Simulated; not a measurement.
**Report: zincblende GaN (F-43m), uniaxial stress along [111]**

Cell and atoms are relaxed with PBEsol to each stress (compression positive); bands and masses by r2SCAN with spin-orbit coupling, rigid bands (plane waves, PAW). Strains are changes of length against the unloaded cell.

GaN is modelled in the cubic space group F-43m (No. 216), the zinc blende structure, Pearson symbol cF8. Lattice parameters: a = b = c = 4.4981 Å, α = β = γ = 90.00°. Ga on 4a is surrounded by 4 N at 1.948 Å (tetrahedral). N on 4d sees 4 Ga at 1.948 Å (tetrahedral). (Neighbours: up to the widest gap in distance over summed covalent radii, below 1.35, at either atom; cation-cation and far metal-metal contacts left out.)
(The calculation used a cell of 2 atoms; values per cell refer to that cell.)

```tsv
stress (GPa)	strain [111] (%)	strain [1−10] (%)	gap (eV)	mean mₑ*
-20.00	5.99	-0.88	1.617	0.158
-12.00	3.45	-0.56	1.880	0.170
-4.00	1.12	-0.20	2.084	0.179
0	0	0	2.166	0.182
4.00	-1.11	0.21	2.153	0.185
12.00	-3.31	0.66	2.089	0.189
```

[111] is the direction of the load; [11−2] strains as [1−10]. Masses are conductivity masses at 300 K in electron masses, harmonic means over x, y and z.

Task: From the two loads next to zero, find the Young modulus and the ratio of transverse to axial strain.

Result: Between -4.00 and 4.00 GPa the strain along [111] changes by -2.23 % and that along [1−10] by 0.41 %. The modulus is 8.00/0.0223 = 360 GPa and the ratio of the strains 0.18 (PBEsol, atoms relaxed).

Task: How fast does the gap move on either side of zero load?

Result: Under tension, (2.084 − 2.166) eV over -4.00 GPa = 20 meV/GPa, or about -7.3 eV per unit strain; under compression, (2.089 − 2.166) eV over 12.00 GPa = -6 meV/GPa, or about 2.3 eV per unit strain. The two slopes part by 26 meV/GPa; gaps are resolved to about 0.01 eV, which allows 3 meV/GPa, so they differ, even in sign: the gap has a turning point near zero load.

Masses are those of dilute carriers in rigid bands with one relaxation time, without polarons. Third decimals of gaps are kept for the arithmetic. Every relaxation keeps the zincblende phase (space group R3m under this load), so a transition, a distortion that breaks the symmetry or fracture can't show.

GaN (F-43m) is not the form stable at room temperature and pressure; it is a metastable, high-pressure, high- or low-temperature or hypothetical form.
